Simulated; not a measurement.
# YAl3: element substitutions

The reference is YAl$_{3}$ (space group P6_3/mmc, No. 194; a cell from a computed database, its experimental status unchecked).

```yaml
crystal:
  lattice:
    - [6.20798, 0.00000, 0.00000]
    - [-3.10399, 5.37627, 0.00000]
    - [0.00000, 0.00000, 4.59292]
  atoms:
    - { symbol: Y, position: [0.33333, 0.66667, 0.75000] }
    - { symbol: Y, position: [0.66667, 0.33333, 0.25000] }
    - { symbol: Al, position: [0.14789, 0.29579, 0.25000] }
    - { symbol: Al, position: [0.85211, 0.70421, 0.75000] }
    - { symbol: Al, position: [0.85211, 0.14789, 0.75000] }
    - { symbol: Al, position: [0.14789, 0.85211, 0.25000] }
    - { symbol: Al, position: [0.70421, 0.85211, 0.25000] }
    - { symbol: Al, position: [0.29579, 0.14789, 0.75000] }
```

Each row replaces one element on all its sites; cell and atoms are relaxed.

Level of theory: DFT with PBEsol, PAW potentials and a 420 eV plane-wave cutoff, no SOC.

```
change   volume per atom  c/a ratio
-------  ---------------  ---------
base            19.16 Å³      0.740
Y → Rb          30.22 Å³      0.580
Al → P          18.72 Å³      0.934
Al → Ga         18.65 Å³      0.722
```

Whether these cells are dynamically stable was not tested. As relaxed here, RbAl3 and YP3 are hypothetical phases, not in the database extracts checked. For YGa3 in this form, whether it has been made was not checked. All final runs are without spin polarisation. RbAl3 and YP3 changed shape or symmetry markedly on relaxing and may have left the parent's structure type.
